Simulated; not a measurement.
Worked example: self-consistent single point of Ga₂HgTe₄ (I-4, 7 atoms in the cell) in the unnamed code.

Method of the run: LDA (PW92), PAW files made with PBE (plane waves; the unnamed code).

```yaml
crystal:
  lattice:
    - [-3.10161, 3.10161, 5.95895]
    - [3.10161, -3.10161, 5.95895]
    - [3.10161, 3.10161, -5.95895]
  atoms:
    - { symbol: Ga, position: [0.50000, 0.50000, 0.00000] }
    - { symbol: Ga, position: [0.25000, 0.75000, 0.50000] }
    - { symbol: Hg, position: [0.00000, 0.00000, 0.00000] }
    - { symbol: Te, position: [0.60794, 0.13692, 0.02048] }
    - { symbol: Te, position: [0.86308, 0.88356, 0.47102] }
    - { symbol: Te, position: [0.11644, 0.58746, 0.97952] }
    - { symbol: Te, position: [0.41254, 0.39206, 0.52898] }
```

Reference input (self-consistent single point, DFT, PBEsol, plane waves, PAW files made with PBE): kpoints.mp_grid.grid = 3 3 3; hamiltonian.xc = pbesol; hamiltonian.pseudopotentials = {kind: paw} (the program's default PAW files); scf.occupations.method = fermi_dirac; scf.occupations.width = 0.01 eV. This run's input differs from it in these lines:

Unnamed-code input:
```diff
@@ -17,3 +17,3 @@
 hamiltonian:
-  xc: pbesol
+  xc: lda
   pseudopotentials:
```

Output, abridged:

```
SCF iter   1: F=—  HF=-48249.429744 eV  |F-HF|=—  |Δ(HF+E_count)|=         —  Δρ=2.85e-2  dr2=2.57e0  ethr=3.10e-3  ⟨swp⟩=7.3  Hψ=1561  notcnv=0  defer=6
all-band conjugate gradients solve this SCF's bands
preconditioner: auto → Resta (q_TF=auto, 2.414 Å⁻¹)
SCF iter   2: F=—  HF=-48248.833931 eV  |F-HF|=—  |Δ(HF+E_count)|=   5.96e-1  Δρ=1.36e-2  dr2=3.93e-1  ethr=2.34e-3  ⟨swp⟩=3.0  Hψ=607  notcnv=0  defer=29
   [... lines left out ...]
SCF iter   7: F=—  HF=-48248.695863 eV  |F-HF|=—  |Δ(HF+E_count)|=   1.34e-5  Δρ=4.20e-5  dr2=4.45e-6  ethr=7.90e-8  ⟨swp⟩=2.0  Hψ=472  notcnv=0  defer=27
SCF iter   8: F=—  HF=-48248.695867 eV  |F-HF|=—  |Δ(HF+E_count)|=   3.91e-6  Δρ=1.18e-5  dr2=3.55e-7  ethr=4.05e-9  ⟨swp⟩=2.0  Hψ=552  notcnv=0  defer=27
SCF iter   9: F=—  HF=-48248.695867 eV  |F-HF|=—  |Δ(HF+E_count)|=   1.11e-7  Δρ=6.85e-6  dr2=8.90e-8  ethr=9.09e-11  ⟨swp⟩=15.3  Hψ=2199  notcnv=0
SCF iter  10: F=-48248.695867 eV  HF=-48248.695867 eV  |F-HF|=7.82e-9  |Δ(HF+E_count)|=   8.02e-8  Δρ=1.79e-6  dr2=7.49e-9  ethr=8.09e-11  ⟨swp⟩=5.0  Hψ=1317  notcnv=0
SCF 1 converged in 10 iterations: F = -48248.695867 eV  dr2 = 7.49e-9
Free energy (F): -48248.695867 eV
Internal energy: -48248.695867 eV  (E = F + TS)
E sigma→0 (E₀):  -48248.695867 eV
Fermi energy:    7.091145 eV
--- Forces (eV/Å), atoms counted from 1 ---
  atom   1  Ga    -0.00000000    -0.00000000     0.00000000
  atom   2  Ga     0.00000000    -0.00000000     0.00000000
  atom   3  Hg    -0.00000000    -0.00000000     0.00000000
  atom   4  Te    -0.06913132     0.02300790     0.03430273
  atom   5  Te     0.02300790     0.06913132    -0.03430273
  atom   6  Te     0.06913132    -0.02300790     0.03430273
  atom   7  Te    -0.02300790    -0.06913132    -0.03430273
--- Stress (GPa, compression-positive) ---
       -2.322990       0.000000      -0.000000
       -0.000000      -2.322990       0.000000
       -0.000000       0.000000      -2.379491
  P = ⅓ Tr σ = -2.3418 GPa (-23.418 kbar)
  The stress holds the Pulay correction. Without it, at fixed plane waves, as pw.x and ABINIT print it: P = -2.3758 GPa
```

The run converged in 10 iterations. Against the reference run the pressure goes from -0.96 to -2.34 GPa, the largest force keeps its size (0.082 to 0.081 eV/Å) but the forces on Te turn to another direction (atom 4 has -0.004, 0.078, -0.028 eV/Å in the reference run), and the gap on the mesh goes from 0.681 to 0.590 eV.

The starting cell comes from a database of computed structures (which also holds hypothetical and non-ambient phases and stackings), without a prior relaxation at this level. Spin-orbit coupling is off. The unnamed code's pressure includes its estimate of the finite-basis (Pulay) stress.
